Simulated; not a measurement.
A set of cells, compared by their work function (top / bottom face where they differ).

Cell A: a slab of Pt (fcc, Fm-3m) cut along (111), 21 atoms, hexagonal cell of 5.62 Å (27.3 Å²), symmetry P3m1 within 0.02 Å, 10.2 Å thick under 16 Å of vacuum, in-plane vectors held at the crystal's; planes from bottom to top: Pt4 × 5 | C; added, foreign or displaced atoms, above the top plane: C bound to 3 Pt at 1.91 Å; spin state with PBE: run without spin, k-point mesh 10×10×1.
```
CELL_PARAMETERS angstrom
      5.61701     0.00000     0.00000
      2.80850     4.86447     0.00000
      0.00000     0.00000    26.65414
ATOMIC_POSITIONS crystal
  Pt 0.83270 0.33270 0.30010
  Pt 0.33459 0.33270 0.30010
  Pt 0.83270 0.83459 0.30010
  Pt 0.33333 0.83333 0.29996
  Pt 0.00016 0.99992 0.38695
  Pt 0.49992 0.99992 0.38695
  Pt 0.00000 0.50000 0.38601
  Pt 0.49992 0.50016 0.38695
  Pt 0.16716 0.16568 0.47206
  Pt 0.66667 0.16667 0.47273
  Pt 0.16716 0.66716 0.47206
  Pt 0.66568 0.66716 0.47206
  Pt 0.83292 0.33292 0.55755
  Pt 0.33417 0.33292 0.55755
  Pt 0.83292 0.83417 0.55755
  Pt 0.33333 0.83333 0.56105
  Pt 0.01271 0.99365 0.64964
  Pt 0.49365 0.99365 0.64964
  Pt 0.00000 0.50000 0.64193
  Pt 0.49365 0.51271 0.64964
  C  0.66667 0.16667 0.68345
```

Cell B: a slab of Pt (fcc, Fm-3m) cut along (111), 6 atoms, hexagonal cell of 2.81 Å (6.8 Å²), symmetry P3m1 within 0.02 Å, 10.4 Å thick under 16 Å of vacuum, in-plane vectors held at the crystal's; planes from bottom to top: Pt × 5 | C; added, foreign or displaced atoms, above the top plane: C bound to 3 Pt at 1.96 Å; spin state with PBE: run without spin, k-point mesh 19×19×1.
```xyz
6
Lattice="2.8085 0.0000 0.0000 1.4043 2.4322 0.0000 0.0000 0.0000 26.6541" Properties=species:S:1:pos:R:3 pbc="T T T"
Pt     2.8085     1.6215     8.0015
Pt     0.0000     0.0000    10.3073
Pt     1.4043     0.8107    12.5895
Pt     2.8085     1.6215    14.8992
Pt     0.0000     0.0000    17.3452
C      1.4043     0.8107    18.4428
```

Plane-wave PAW calculations with the program, its PAW set soft_1, cutoff 420 eV, 500 eV for r2SCAN. The structures are at rest with PBE, within the held lattices; other levels are single points on them. Neutral cells; Fermi-Dirac smearing of at most 0.10 eV in the solids, energies taken to zero width. The lattices are those relaxed with PBE, so at other levels the solids can be strained, which adds to the spread. Larger cells are relaxed from a start prepared with the learned potential CHGNet till forces fall under 0.03 eV/Å, which some starts already meet. The structures are the rest points that the relaxations reached, not proven lowest. Spin-orbit coupling is left out. No correction for cell size. A dispersion term ran beside these levels; it doesn't touch the electrons. Vacuum level less Fermi level; the slabs are metallic.

Q: Give the work function (top / bottom face where they differ) (eV) at the level r2SCAN, cell by cell.

A: 
```tsv
cell	r2SCAN
A	5.78 / 5.75
B	6.17 / 5.75
```

With r2SCAN the top face's value of B exceeds that of A by 0.39 eV.

Q: How do the other levels compare?

A: 
```csv
cell,PBE
A,5.69
B,5.99 / 5.68
```

With PBE the top face's value of B exceeds that of A by 0.3 eV.
